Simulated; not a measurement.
A periodic model of molten silicon oxynitride (Si30O12N32): The frame is taken from the liquid, at a set temperature of 3300 K (mean kinetic temperature of the stretch 3171 K), run with the CHGNet potential and a short-range wall. O and N atoms were pushed apart under 1.9 Å during the dynamics, to hinder bonds among them. The volume is set by the preparation, not predicted. It is a model cell: composition and starting density were chosen by hand, and all elements were melted together. Levels lie close to the Fermi energy in this frame, and no moments were tried. The stretch lasted under a few ps.

```xyz
74
Lattice="10.0288 0.0000 0.0000 0.0000 10.0288 0.0000 0.0000 0.0000 10.0288" Properties=species:S:1:pos:R:3 pbc="T T T"
Si     2.9289     7.6365     8.2298
Si     6.4595     0.7672     1.8131
Si     8.3026     8.0923     6.2543
Si     5.2916     0.6270     4.3357
Si     8.2163     0.5787     4.5579
Si     1.7206     4.4837     9.9899
Si     7.5520     6.3073     3.7261
Si     8.8199     1.3145     9.3410
Si     8.9683     2.5706     7.0118
Si     9.9005     7.1107     8.6133
Si     7.2142     8.4823     1.6498
Si     9.8008     4.8763     3.1143
Si     1.2946     9.2045     7.1756
Si     6.6044     4.2423     7.8414
Si     3.0589     0.7593     2.3878
Si     1.5637     3.8636     5.9066
Si     9.4617     0.9056     1.6766
Si     1.1570     2.1407     9.4931
Si     4.5544     5.0618     3.3611
Si     2.1441     3.9570     3.0295
Si     3.7936     9.8312     9.2820
Si     6.8149     3.0517     0.7107
Si     4.8066     8.4012     3.0332
Si     6.6607     3.6129     5.0784
Si     1.5568     1.4846     4.8104
Si     4.2394     1.9326     0.1257
Si     7.5662     5.6502     9.9370
Si     6.1596     7.5161     8.6117
Si     3.0825     6.5865     5.1958
Si     5.7493     1.7524     7.1875
O      9.7271     2.8465     9.0071
O      7.1739     8.4069     7.2524
O      7.9398     1.2763     6.1670
O      7.5928     6.5343     5.4896
O      8.3787     9.7088     1.5590
O      8.1565     4.7328     3.0801
O      6.8702     4.6475     0.9268
O      1.6737     6.7371     8.8732
O      9.2966     1.0521     3.5517
O      4.6596     1.1091     5.7196
O      9.2952     6.1094     9.6676
O      8.0536     8.9834     4.7115
N      7.9868     3.7996     6.0899
N      7.1247     3.1783     8.8878
N      2.0313     9.5533     8.5856
N      1.3226     5.3635     6.7333
N      8.0570     1.9687     1.2227
N      1.9374     7.9509     2.0536
N      6.6474     5.6506     8.6758
N      4.4784     8.4370     8.7346
N      7.1278     7.8707     9.9303
N      4.9775     1.3849     8.5268
N      1.0504     4.5827     4.2027
N      1.9758     2.0056     3.2530
N      5.3241     1.9510     1.3191
N      6.8024     0.7794     3.5983
N      0.6433     1.2305     0.5765
N      5.3580     3.5638     6.7110
N      1.2376     0.3105     5.9057
N      0.5470     2.6665     6.8234
N      7.0593     7.1576     2.4361
N      2.7859     8.1975     6.2194
N      6.0824     4.5697     3.7000
N      9.9360     8.3518     7.4341
N      2.6203     2.8073     0.2494
N      3.4541     4.4632     2.2980
N      3.6189     4.9272     5.1670
N      2.3840     7.2119     1.3199
N      3.8869     9.8463     3.6785
N      0.8368     4.3599     1.5397
N      3.3330     0.1686     0.7548
N      0.3494     6.0557     6.5783
N      4.3055     6.7427     3.7064
N      5.2924     9.0060     1.6317
```

These are PBE, scalar-relativistic without spin-orbit coupling (plane waves to 420 eV, PAW) values and carry that method's errors. Sampling: the zone centre alone; Fermi-Dirac width 0.1 eV; no spin polarisation. One k-point is coarse where levels lie close to the Fermi energy, as here: forces can move by some tenths of an eV/Å on a denser mesh.

### Question
What static pressure (without the ions' kinetic part) does the frame have on this sampling and cutoff?

### Answer
-0.89 GPa

### Question
List the forces that the calculation returns.

### Answer

```
atom     Fx     Fy     Fz
----  -----  -----  -----
Si1   -0.26   2.05  -2.35
Si2    0.75  -0.89   0.91
Si3    0.84  -1.34  -3.77
Si4   -1.93  -0.80   1.31
Si5   -1.69  -0.49   3.13
Si6    0.06   0.19   2.21
Si7   -0.78  -3.33   2.25
Si8   -1.40   1.09  -0.70
Si9   -3.51   0.76  -2.24
Si10   4.15  -0.64  -2.80
Si11  -2.39   1.36  -6.60
Si12   1.81   0.07  -2.92
Si13   2.32   2.34  -5.53
Si14  -1.55  -1.02  -6.09
Si15  -0.91  -0.05  -0.26
Si16   0.31  -2.25  -2.36
Si17  -1.25   1.83   2.98
Si18   3.68   3.64  -3.39
Si19  -2.26   0.35   2.93
Si20  -3.14  -2.04  -2.14
Si21  -2.30   0.30  -3.59
Si22   0.94  -0.61  -2.98
Si23  -1.48  -2.80   3.61
Si24  -2.95   1.31   0.72
Si25  -0.31   0.28   3.45
Si26  -4.35   0.24  -3.25
Si27   4.05   4.87   3.31
Si28   1.29   2.11  -0.11
Si29   2.30   0.86   0.08
Si30  -1.14   2.86  -4.59
O31   -0.65  -0.43   0.94
O32   -3.83  -0.71   3.35
O33    1.58  -1.23  -1.48
O34    1.41   1.69  -2.05
O35    0.85  -3.07   0.45
O36    3.22   1.23   0.96
O37   -0.20   0.07   2.16
O38   -1.01   1.65   0.11
O39    3.72   1.18  -3.31
O40    2.25   0.41   1.96
O41   -2.77  -2.07   1.71
O42    1.79  -1.09   3.02
N43    1.34   0.35   2.39
N44    1.09  -3.84   4.69
N45    3.74  -0.64   1.82
N46   -0.97   0.87   1.07
N47   -1.43  -0.31  -0.11
N48    0.92  -2.22  -2.28
N49   -4.41   4.42  -5.71
N50    1.62  -4.75  -1.19
N51    1.21  -1.92   1.64
N52   -4.69  -2.71   6.69
N53   -0.94  -1.00   0.84
N54    2.07  -0.63  -1.74
N55    3.81   2.91   1.36
N56   -2.23   1.40  -1.38
N57   -4.50  -5.55   5.28
N58    2.52  -1.07  -0.01
N59   -0.30  -0.34  -1.25
N60    3.27   1.68  -2.06
N61    0.93  -3.23   3.57
N62   -0.20  -3.85   1.63
N63    1.47  -0.32   2.68
N64   -4.54  -0.40  -0.71
N65    1.86  -0.37  -1.62
N66    2.77   0.30  -1.14
N67   -1.89   0.52   0.49
N68   -1.26   2.32   2.55
N69   -0.54   0.30  -1.61
N70   -0.39   0.15   3.10
N71    0.27   3.52   2.67
N72   -0.51  -0.67   1.25
N73   -0.41   5.11   0.14
N74    5.03   2.09  -2.13
```
(forces in eV/Å)
